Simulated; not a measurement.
# Monolayer 1H MoS2 under -4 % biaxial strain

The numbers are results of HSE06, at the PBE geometry (plane waves to 420 eV, PAW), not measurements.

Set-up: 3 atoms; mesh 6x6x1; 0.025 eV smearing; dipole correction on; single point; on the structure that PBE left under its start's symmetry; no spin, no spin-orbit, no U.

```json
{
  "gap_of_the_slab_on_its_k_mesh": "2.32 eV",
  "highest_filled_level_below_the_top_vacuum_level": "6.21 eV",
  "cost": "very roughly 60 core-seconds"
}
```
